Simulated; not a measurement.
The starting structures come from a database of crystals and need not be the phases stable at ambient conditions.

 Where the default PAW files enter, the runs use the earlier of the program's two default sets.

Consider the following.

```
CELL_PARAMETERS angstrom
      4.93078     0.00000     0.00000
      2.37805     4.40403     0.00000
      0.00000     0.00000     8.17971
ATOMIC_POSITIONS crystal
  Si 0.41854 0.34949 0.93778
  Si 0.58146 0.65051 0.43778
  Si 0.25425 0.30622 0.56366
  Si 0.74575 0.69378 0.06366
  O  0.54882 0.59022 0.94627
  O  0.45118 0.40978 0.44627
  O  0.34922 0.30944 0.75069
  O  0.65078 0.69056 0.25069
  O  0.89089 0.53410 0.54542
  O  0.10911 0.46590 0.04542
  O  0.32250 0.96944 0.51129
  O  0.67750 0.03056 0.01129
```

Space group of this cell: P2_1. The cell is taken as given.

Method: r2SCAN (plane waves, PAW).

The current runs along the normal of the first two printed vectors; no spin-orbit coupling. Scaled by the factor s: the length along the current (ions clamped). Meshes 8×8×4 and 8×8 across the current in all rows.

| s | mean pressure (GPa) | slowest mid-gap decay constant κ (1/Å) |
|---|---|---|
| 0.97 | 5.9 | 0.540 |
| 1.00 | 0.1 | 0.523 |
| 1.03 | -4.6 | ? |

Task: Take the slope of the slowest mid-gap decay constant κ against ln s from the two given rows, extrapolate to s = 1.03, and say what the run there gives.

Result: Slope = (0.540 − 0.523) / ln 0.97 = -0.558 1/Å. The line gives 0.523 + (-0.558) × ln 1.03 = 0.507 1/Å. The run gives 0.502 1/Å, 0.005 1/Å under the line, 27 % of the predicted step.
